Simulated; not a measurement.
Point defects in Ir

The parent structure is a 12-atom supercell of Ir in the fcc (Cu type) structure (space group Fm-3m, No. 225) at its relaxed geometry.

```
Ir
1.0
    0.00000     3.87085     3.87085
    3.87085    -3.87085     3.87085
    3.87085     3.87085     0.00000
Ir
12
Direct
  0.00000   0.00000   0.00000
  0.00000   0.00000   0.50000
  0.16667   0.33333   0.16667
  0.16667   0.33333   0.66667
  0.33333   0.66667   0.33333
  0.33333   0.66667   0.83333
  0.50000   0.00000   0.00000
  0.50000   0.00000   0.50000
  0.66667   0.33333   0.16667
  0.66667   0.33333   0.66667
  0.83333   0.66667   0.33333
  0.83333   0.66667   0.83333
```

One neutral defect a cell, atoms relaxed at fixed cell.

All numbers come from PBE, no spin-orbit coupling.

| case | largest displacement of a host atom from its site in the perfect cell | pressure |
|---|---|---|
| perfect supercell | – | 0.0 GPa |
| Ir interstitial (started 1.94 Å from the nearest host atom), symmetric start | 0.33 Å | 73.4 GPa |
| Ru on a Ir site, symmetric start | 0.02 Å | -1.4 GPa |
| Ir interstitial (started 1.68 Å from the nearest host atom), symmetric start | 1.08 Å | 72.7 GPa |
| Co on a Ir site, symmetric start | 0.02 Å | -5.1 GPa |

Other magnetic orders, which the real material may have, were not ruled out. The cell is small, so the values are those of an ordered compound at a high defect concentration; dilute-limit values will differ. The defect started on the symmetric site and kept its symmetry, so it may sit on a saddle. Spin-polarised in the final run: Co on a Ir site; the other runs are not. An odd electron count without spin: Ir11Ru.
